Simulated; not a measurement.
Starting structure for W on the 1x1 (10-10) surface of wurtzite AlN (cut with top plane Al + N), one in a 2x1 cell, started at the site 'bridge Al-Al-Al-N (span 3.1 Å)'.

```
CELL_PARAMETERS angstrom
      6.26051     0.00000     0.00000
      0.00000     5.01816     0.00000
      0.00000     0.00000    28.50000
ATOMIC_POSITIONS crystal
  Al 0.25000 0.02241 0.35083
  Al 0.75000 0.02241 0.35083
  N  0.25000 0.37314 0.34316
  N  0.75000 0.37314 0.34316
  Al 0.00000 0.48987 0.37024
  Al 0.50000 0.48987 0.37024
  N  0.00000 0.87145 0.37292
  N  0.50000 0.87145 0.37292
  Al 0.00000 0.99850 0.43815
  Al 0.50000 0.99850 0.43815
  N  0.00000 0.37756 0.43675
  N  0.50000 0.37756 0.43675
  Al 0.25000 0.49439 0.46754
  Al 0.75000 0.49439 0.46754
  N  0.25000 0.87668 0.46832
  N  0.75000 0.87668 0.46832
  Al 0.25000 0.99439 0.53246
  Al 0.75000 0.99439 0.53246
  N  0.25000 0.37668 0.53168
  N  0.75000 0.37668 0.53168
  Al 0.00000 0.49850 0.56185
  Al 0.50000 0.49850 0.56185
  N  0.00000 0.87756 0.56325
  N  0.50000 0.87756 0.56325
  Al 0.00000 0.98987 0.62976
  Al 0.50000 0.98987 0.62976
  N  0.00000 0.37145 0.62708
  N  0.50000 0.37145 0.62708
  Al 0.25000 0.52241 0.64917
  Al 0.75000 0.52241 0.64917
  N  0.25000 0.87314 0.65684
  N  0.75000 0.87314 0.65684
  W  0.00000 0.68066 0.73052
```

Calculation: PBE (plane waves to 420 eV, PAW).

Slab: 33 atoms, 8.9 Å thick at the start under the adsorbate (thin: gaps and levels are the slab's own); k 3x4x1, smearing 0.01 eV, dipole-corrected; 16 atoms held, the rest relaxed; symmetry of the start imposed; spin-polarised, no spin-orbit, no U, no dispersion correction. Held atoms (counted from 1): 1, 2, 3, 4, 5, 6, 7, 8, 9, 10, 11, 12, 13, 14, 15, 16.

Question: Which atoms move most when this structure relaxes, how far, and what energy is gained?

Answer: the energy falls by 2.30 eV. The run ends with a moment of 2.0 μB a cell. At the end it is bonded to 3 Al + 2 N. In PBE it is, or lies within 0.03 eV of, the lowest of the starts that converged. Moves over a fifth of the largest (Å, atoms counted from 1):

```json
[
 {"atom": "W33", "Δx": "0.00", "Δy": "0.61", "Δz": "-0.65"},
 {"atom": "Al29", "Δx": "-0.09", "Δy": "-0.18", "Δz": "0.29"},
 {"atom": "Al30", "Δx": "0.09", "Δy": "-0.18", "Δz": "0.29"},
 {"atom": "Al25", "Δx": "0.00", "Δy": "0.08", "Δz": "-0.23"}
]
```

Path of the relaxation:

```
step  E − E_final (eV)
----  ----------------
1                2.299
2                1.955
3                1.484
4                0.875
5                0.354
6                0.035
7                0.003
8                0.000
```
